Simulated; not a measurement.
Input for (MgS)7/(MgSe)7 zinc blende (110) superlattice on MgS (MgS and MgSe held in this type, which need not be the stable form):

Input:
```yaml
crystal:
  lattice:
    - [4.029216845, 0.0, 0.0]
    - [0.0, 5.698135405, 0.0]
    - [0.0, 0.0, 29.466298663]
  atoms:
    - { symbol: Mg, position: [0.0, 0.0, 0.0] }
    - { symbol: S, position: [0.5, 0.25, 0.0] }
    - { symbol: Mg, position: [0.5, 0.5, 0.0683699] }
    - { symbol: S, position: [0.0, 0.75, 0.0683699] }
    - { symbol: Mg, position: [0.0, 0.0, 0.1367398] }
    - { symbol: S, position: [0.5, 0.25, 0.1367398] }
    - { symbol: Mg, position: [0.5, 0.5, 0.2051098] }
    - { symbol: S, position: [0.0, 0.75, 0.2051098] }
    - { symbol: Mg, position: [0.0, 0.0, 0.2734797] }
    - { symbol: S, position: [0.5, 0.25, 0.2734797] }
    - { symbol: Mg, position: [0.5, 0.5, 0.3418496] }
    - { symbol: S, position: [0.0, 0.75, 0.3418496] }
    - { symbol: Mg, position: [0.0, 0.0, 0.4102195] }
    - { symbol: S, position: [0.5, 0.25, 0.4102195] }
    - { symbol: Mg, position: [0.5, 0.5, 0.4816481] }
    - { symbol: Se, position: [0.0, 0.75, 0.4816481] }
    - { symbol: Mg, position: [0.0, 0.0, 0.5561353] }
    - { symbol: Se, position: [0.5, 0.25, 0.5561353] }
    - { symbol: Mg, position: [0.5, 0.5, 0.6306225] }
    - { symbol: Se, position: [0.0, 0.75, 0.6306225] }
    - { symbol: Mg, position: [0.0, 0.0, 0.7051098] }
    - { symbol: Se, position: [0.5, 0.25, 0.7051098] }
    - { symbol: Mg, position: [0.5, 0.5, 0.779597] }
    - { symbol: Se, position: [0.0, 0.75, 0.779597] }
    - { symbol: Mg, position: [0.0, 0.0, 0.8540842] }
    - { symbol: Se, position: [0.5, 0.25, 0.8540842] }
    - { symbol: Mg, position: [0.5, 0.5, 0.9285714] }
    - { symbol: Se, position: [0.0, 0.75, 0.9285714] }
basis:
  ecutwfc: 420
  ecutrho_ratio: 4
  xc_grid: 2
kpoints:
  mp_grid: { grid: [6, 4, 1] }
hamiltonian:
  xc: pbe
  dispersion: none
  pseudopotentials: { kind: paw }
scf:
  n_extra_bands: 21
  occupations: { method: fermi_dirac, width: 0.01 }
output:
  forces: true
  stress: true
  eigenstates:
    kpoints:
      - [0, 0, 0]
      - [0, 0, 0.5]
      - [0.5, 0.5, 0]
      - [0.5, 0, 0]
      - [0, 0.5, 0]
    e_range: [-4.0, 6.0]
    localisation: true
relax:
  f_tol: 0.02
  max_steps: 60
  cell: { fix: [a, b, angles], stress_tol: 0.08 }
```

Method: PBE (plane waves to 420 eV, PAW). No spin–orbit coupling. Its k-point mesh 6×4×1, Fermi–Dirac width 0.01 eV.

**Question.** Write the closing report of this run, without the band table and long remarks, to eight decimals at most.

**Answer.** 
```
SCF converged after 5 iterations
Free energy (F): -71568.393172 eV
Harris-Foulkes:  -71568.393172 eV  (|F-HF|=6.26e-10)
Internal energy: -71568.393172 eV  (E = F + TS)
E sigma→0 (E₀):  -71568.393172 eV
Fermi energy:    5.520000 eV
--- Per-component energies (eV) ---
  E_band       = -7991.677930
  E_kinetic    = 2659.697163
  E_local      = -59006.243851  (includes V_loc(G=0)·N_el)
  E_nonlocal   = -2644.202753
  E_hartree    = 25862.487434
  E_xc         = -1828.719635
  E_vxc        = -1840.426126  (∫ρ·V_xc dr)
  E_paw        = -21671.031920  (= ΣΔE_a)
  E_vpaw       = 1114.526087  (= ΣTr[D̂ρ^β])
  E_aug_tail   = -0.004188  (compensation charges beyond the density's cutoff)
  E_ewald      = -14940.375422
  E_smearing   = 0.000000  (= −TS)
  E_closure    = 0.000000  (closes the sum)
  Σ components = -71568.393172   (vs F -71568.393172, Δ=0.00e0)
--- Forces (eV/Å), atoms counted from 1 ---
  atom   1  Mg     0.00000000     0.00006553     0.00097647
  atom   2  S      0.00000000     0.00141198    -0.00018711
  atom   3  Mg     0.00000000     0.00182026     0.00102741
  atom   4  S      0.00000000    -0.00054617    -0.00348213
  atom   5  Mg     0.00000000     0.00161874     0.00101689
  atom   6  S      0.00000000     0.00008170    -0.00194387
  atom   7  Mg     0.00000000     0.00115012     0.00000000
  atom   8  S      0.00000000    -0.00026568     0.00000000
  atom   9  Mg     0.00000000     0.00161874    -0.00101689
  atom  10  S      0.00000000     0.00008170     0.00194387
  atom  11  Mg     0.00000000     0.00182026    -0.00102741
  atom  12  S      0.00000000    -0.00054617     0.00348213
  atom  13  Mg     0.00000000     0.00006553    -0.00097647
  atom  14  S      0.00000000     0.00141198     0.00018711
  atom  15  Mg     0.00000000    -0.00087030    -0.00141545
  atom  16  Se     0.00000000    -0.00205509     0.00217172
  atom  17  Mg     0.00000000    -0.00063745    -0.00008561
  atom  18  Se     0.00000000    -0.00097609    -0.00162587
  atom  19  Mg     0.00000000    -0.00043245     0.00086279
  atom  20  Se     0.00000000     0.00030037    -0.00015812
  atom  21  Mg     0.00000000     0.00008391     0.00000000
  atom  22  Se     0.00000000    -0.00053265     0.00000000
  atom  23  Mg     0.00000000    -0.00043245    -0.00086279
  atom  24  Se     0.00000000     0.00030037     0.00015812
  atom  25  Mg     0.00000000    -0.00063745     0.00008561
  atom  26  Se     0.00000000    -0.00097609     0.00162587
  atom  27  Mg     0.00000000    -0.00087030     0.00141545
  atom  28  Se     0.00000000    -0.00205509    -0.00217172
  max |Σ_I F_I| component: 2.23e-6 eV/Å
--- Stress (GPa, compression-positive) ---
        2.295811       0.000000       0.000000
        0.000000       1.348019       0.000000
        0.000000       0.000000      -0.005472
  P = ⅓ Tr σ = 1.2128 GPa (12.128 kbar)
--- Relaxed structure (4 steps of the walk, 4 accepted, 1 SCFs on fresh bases) ---
  F+E_penalty+E_count = -71568.39317197 eV   max|allowed force component| = 3.482e-3 eV/Å   (the final SCF, on the basis selected at the relaxed cell)
  cell:  # Å, volume = 681.2914 Å³
    - [4.02921684, 0.0, 0.0]
    - [0.0, 5.69813541, 0.0]
    - [0.0, 0.0, 29.67423183]
  atoms:
    - { symbol: Mg, position: [0.0, 0.00694573, 0.00227833] }
    - { symbol: S, position: [0.5, 0.25416623, 0.00151753] }
    - { symbol: Mg, position: [0.5, 0.50608104, 0.06913337] }
    - { symbol: S, position: [0.0, 0.75502757, 0.06964973] }
    - { symbol: Mg, position: [0.0, 0.00592461, 0.13735486] }
    - { symbol: S, position: [0.5, 0.25587499, 0.13713414] }
    - { symbol: Mg, position: [0.5, 0.50552118, 0.20510976] }
    - { symbol: S, position: [0.0, 0.75548857, 0.20510976] }
    - { symbol: Mg, position: [0.0, 0.00592461, 0.27286466] }
    - { symbol: S, position: [0.5, 0.25587499, 0.27308537] }
    - { symbol: Mg, position: [0.5, 0.50608104, 0.34108614] }
    - { symbol: S, position: [0.0, 0.75502757, 0.34056978] }
    - { symbol: Mg, position: [0.0, 0.00694573, 0.40794119] }
    - { symbol: S, position: [0.5, 0.25416623, 0.40870198] }
    - { symbol: Mg, position: [0.5, 0.48212283, 0.47926542] }
    - { symbol: Se, position: [0.0, 0.75609796, 0.48015901] }
    - { symbol: Mg, position: [0.0, -0.01694326, 0.55524850] }
    - { symbol: Se, position: [0.5, 0.25621241, 0.55473217] }
    - { symbol: Mg, position: [0.5, 0.48292409, 0.62992984] }
    - { symbol: Se, position: [0.0, 0.75536066, 0.63017078] }
    - { symbol: Mg, position: [0.0, -0.01650061, 0.70510976] }
    - { symbol: Se, position: [0.5, 0.25590117, 0.70510976] }
    - { symbol: Mg, position: [0.5, 0.48292409, 0.78028968] }
    - { symbol: Se, position: [0.0, 0.75536066, 0.78004874] }
    - { symbol: Mg, position: [0.0, -0.01694326, 0.85497101] }
    - { symbol: Se, position: [0.5, 0.25621241, 0.85548734] }
    - { symbol: Mg, position: [0.5, 0.48212283, 0.93095409] }
    - { symbol: Se, position: [0.0, 0.75609796, 0.93006050] }
```

Cost: roughly 6 core-minutes.
